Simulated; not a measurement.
Worked example: self-consistent single point of CaHCl (P1, 6 atoms in the cell) in the unnamed code.

Level of theory: HSE06 (plane waves, PAW; the unnamed code).

```
CELL_PARAMETERS angstrom
      3.81668     0.00000     0.00000
      0.00000     3.81668     0.00000
      0.00000     0.00000     6.90281
ATOMIC_POSITIONS crystal
  Ca 0.99845 0.49860 0.80399
  Ca 0.50540 0.99945 0.19458
  H  0.50671 0.49895 0.00621
  H  0.98468 0.00700 0.99544
  Cl 0.49625 0.99579 0.65509
  Cl 0.00852 0.50021 0.34469
```

Reference input (self-consistent single point, DFT, HSE06, plane waves, default PAW files): basis.ecutwfc = 30.9 Ry; kpoints.mp_grid.grid = 5 5 3; hamiltonian.xc = hse06; hamiltonian.pseudopotentials = {kind: paw}, with the files named one by one; scf.occupations.method = fixed. This run's input differs from it in these lines:

Unnamed-code input:
```diff
@@ -16,3 +16,3 @@
   mp_grid:
-    grid: [5, 5, 3]
+    grid: [6, 6, 4]
 hamiltonian:
```

Output, abridged:

```
   [... inner SCF lines left out ...]
SCF 1 stopped early in 2 iterations: F = -5833.475587 eV  dr2 = 9.09e-5
Functional: x = pbe(κ = 0.804, μ = 0.2195149727645171) + 0.25 (exact − pbe) at short range (hse, ω = 0.20786987370883472 Å⁻¹), c = pbe(β = 0.06672455060314922); HSE06 as pw.x's `hse` composes it (authors' and Libxc's form: `xc: wpbeh`)
Exchange kernel: α = 0.2500, screened, ω = 0.2079 Å⁻¹, Wigner–Seitz truncation, v(0) = 1046.7239 eV·Å³, q-mesh 6×6×4, nearest image of the exchange supercell L = 22.90 Å, pair-density grid 18×18×32, without the augmentation charges, whose exchange [...]
SCF 2 stopped early in 6 iterations: F = -5836.849864 eV  dr2 = 9.39e-7
hybrid outer 1: dexx = +1.399e-2 eV, tail = 2.33e-5 eV
Exchange kernel: α = 0.2500, screened, ω = 0.2079 Å⁻¹, Wigner–Seitz truncation, v(0) = 1046.7239 eV·Å³, q-mesh 6×6×4, nearest image of the exchange supercell L = 22.90 Å, pair-density grid 18×18×32, without the augmentation charges, whose exchange [...]
SCF 3 converged in 4 iterations: F = -5836.849887 eV  dr2 = 1.27e-9
hybrid outer 2: dexx = +6.565e-7 eV, tail = 9.59e-9 eV, Δε = 9.55e-4 eV (about 1.97e-5 eV left of the loop's levels), ΔF = 4.86e-3 eV/Å (tail 5.77e-4)
solve of the band table under the exchange operator …
the search or the solves at the SCF's close seem to have found levels that the self-consistency loop had missed (the run counts 1) …
hybrid SCF converged: 2 outer / 10 inner (+2 warm-up), last move |dexx| = 6.56e-7 eV, tail = 9.59e-9 eV
   [... lines left out ...]
Free energy (F): -5836.849887 eV
Fermi energy:    4.541219 eV
   [... lines left out ...]
  atom   6  Cl    -0.07080379    -0.01081719     0.12223200
--- Stress (GPa, compression-positive) ---
        0.345117       0.008504      -0.056583
        0.008504       0.178245      -0.015914
       -0.056583      -0.015914       0.116350
  P = ⅓ Tr σ = 0.2132 GPa (2.132 kbar)
  The stress holds the Pulay correction. Without it, at fixed plane waves, as pw.x and ABINIT print it: P = 0.1797 GPa
```

The run converged, with 12 iterations in all over 3 SCF loops. Against the reference run the free energy hardly moves (within 1 meV/atom), the pressure stays at 0.21 GPa, the largest force stays at 0.268 eV/Å and the gap on the mesh goes from 4.860 to 4.765 eV.

The starting cell comes from a database of computed structures (which also holds hypothetical and non-ambient phases and stackings), without a prior relaxation at this level. Its atoms were displaced at random from the sites of space group no. 129. The unnamed code's pressure includes its estimate of the finite-basis (Pulay) stress.

Cost on one core of a shared machine: roughly 10 min.
